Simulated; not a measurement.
Step 1 of the relaxation of Mo vacancy + Au on the Mo site in bcc Mo, charge 0: positions (Å) and forces (eV/Å). These are PBE, PAW (plane waves to 420 eV) values and carry that method's errors. 4×4×4 shifted k-points, no spin polarisation. The relaxation began from host sites. No random moves were made, so the site's symmetry is held.

```
53
Lattice="9.4825 0.0000 0.0000 0.0000 9.4825 0.0000 0.0000 0.0000 9.4825" Properties=species:S:1:pos:R:3:forces:R:3 pbc="T T T"
Au     1.5804     1.5804     1.5804   -0.7321   -0.7321   -0.7321
Mo     0.0000     0.0000     3.1608   -0.6538   -0.6538    0.3865
Mo     1.5804     1.5804     4.7412    0.0170    0.0170   -0.2240
Mo     0.0000     0.0000     6.3216   -0.0298   -0.0298    0.3372
Mo     1.5804     1.5804     7.9020   -0.1810   -0.1810    0.3439
Mo     0.0000     3.1608     0.0000   -0.6538    0.3865   -0.6538
Mo     1.5804     4.7412     1.5804    0.0170   -0.2240    0.0170
Mo     0.0000     3.1608     3.1608   -0.6756    0.5034    0.5034
Mo     1.5804     4.7412     4.7412   -0.1384   -0.0326   -0.0326
Mo     0.0000     3.1608     6.3216    0.0203   -0.0440    0.0336
Mo     1.5804     4.7412     7.9020   -0.0295   -0.0308    0.0712
Mo     0.0000     6.3216     0.0000   -0.0298    0.3372   -0.0298
Mo     1.5804     7.9020     1.5804   -0.1810    0.3439   -0.1810
Mo     0.0000     6.3216     3.1608    0.0203    0.0336   -0.0440
Mo     1.5804     7.9020     4.7412   -0.0295    0.0712   -0.0308
Mo     0.0000     6.3216     6.3216    0.0557    0.0418    0.0418
Mo     1.5804     7.9020     7.9020   -0.0758    0.2095    0.2095
Mo     3.1608     0.0000     0.0000    0.3865   -0.6538   -0.6538
Mo     4.7412     1.5804     1.5804   -0.2240    0.0170    0.0170
Mo     3.1608     0.0000     3.1608    0.5034   -0.6756    0.5034
Mo     4.7412     1.5804     4.7412   -0.0326   -0.1384   -0.0326
Mo     3.1608     0.0000     6.3216   -0.0440    0.0203    0.0336
Mo     4.7412     1.5804     7.9020   -0.0308   -0.0295    0.0712
Mo     3.1608     3.1608     0.0000    0.5034    0.5034   -0.6756
Mo     4.7412     4.7412     1.5804   -0.0326   -0.0326   -0.1384
Mo     3.1608     3.1608     3.1608    0.6539    0.6539    0.6539
Mo     4.7412     4.7412     4.7412    0.0173    0.0173    0.0173
Mo     3.1608     3.1608     6.3216   -0.0627   -0.0627    0.1467
Mo     4.7412     4.7412     7.9020    0.1048    0.1048    0.0360
Mo     3.1608     6.3216     0.0000   -0.0440    0.0336    0.0203
Mo     4.7412     7.9020     1.5804   -0.0308    0.0712   -0.0295
Mo     3.1608     6.3216     3.1608   -0.0627    0.1467   -0.0627
Mo     4.7412     7.9020     4.7412    0.1048    0.0360    0.1048
Mo     3.1608     6.3216     6.3216   -0.0701    0.0200    0.0200
Mo     4.7412     7.9020     7.9020   -0.0119   -0.0480   -0.0480
Mo     6.3216     0.0000     0.0000    0.3372   -0.0298   -0.0298
Mo     7.9020     1.5804     1.5804    0.3439   -0.1810   -0.1810
Mo     6.3216     0.0000     3.1608    0.0336    0.0203   -0.0440
Mo     7.9020     1.5804     4.7412    0.0712   -0.0295   -0.0308
Mo     6.3216     0.0000     6.3216    0.0418    0.0557    0.0418
Mo     7.9020     1.5804     7.9020    0.2095   -0.0758    0.2095
Mo     6.3216     3.1608     0.0000    0.0336   -0.0440    0.0203
Mo     7.9020     4.7412     1.5804    0.0712   -0.0308   -0.0295
Mo     6.3216     3.1608     3.1608    0.1467   -0.0627   -0.0627
Mo     7.9020     4.7412     4.7412    0.0360    0.1048    0.1048
Mo     6.3216     3.1608     6.3216    0.0200   -0.0701    0.0200
Mo     7.9020     4.7412     7.9020   -0.0480   -0.0119   -0.0480
Mo     6.3216     6.3216     0.0000    0.0418    0.0418    0.0557
Mo     7.9020     7.9020     1.5804    0.2095    0.2095   -0.0758
Mo     6.3216     6.3216     3.1608    0.0200    0.0200   -0.0701
Mo     7.9020     7.9020     4.7412   -0.0480   -0.0480   -0.0119
Mo     6.3216     6.3216     6.3216    0.0628    0.0628    0.0628
Mo     7.9020     7.9020     7.9020    0.0689    0.0689    0.0689
```

The cell's energy here lies 0.43 eV above the relaxed end, reached after 7 steps.
